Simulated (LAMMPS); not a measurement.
Pressure dependence of SiC (zinc blende) at 3770 K, from the melt.

All values are model results, not measurements: classical MD, pair style tersoff, file SiCGe.tersoff (SiCGe.tersoff-Si(D)-C); code LAMMPS.

```tsv
P (GPa)	state	volume	coordination number of C by Si	self-diffusion coefficient of C (not corrected for cell size)	viscosity
0	liquid	14.74 ± 0.06 Å³/atom	1.64 (counted to 2.38 Å)	(8.6 ± 0.7) × 10^-6 cm²/s	-
2	liquid	13.93 ± 0.03 Å³/atom	1.68 (counted to 2.38 Å)	(9.0 ± 0.6) × 10^-6 cm²/s	17 ± 5 mPa s
5	liquid	13.10 ± 0.02 Å³/atom	1.74 (counted to 2.38 Å)	(1.02 ± 0.05) × 10^-5 cm²/s	17 ± 2 mPa s
```

Caution: at ambient pressure real SiC sublimes or decomposes before or as it melts, so this liquid is the model's.

Caution: a run this short can hold a crystal over, or a liquid under, the potential's own melting point, which these runs don't give.

Estimate the isothermal bulk modulus at zero pressure. A parabola P(ln V) through the three points gives −dP/d ln V = 29 GPa at zero pressure.

States go by the mean squared displacement: a species diffuses where it passes 1.5 Å², still rises and gives D over 1e-6 cm²/s; a crystal has left its structure where atoms lie 0.35 Å off their sites on average or a cubic box changes its shape by 3 %, or the axial ratios of another lie 8 % off the starting cell's, which the potential's own relaxation can also do.

Errors of D are the spread over four groups of atoms in one short run; a floor of about 5 %, a picked value, is safer.

The ± values are statistical; the model's systematic error is not in them.
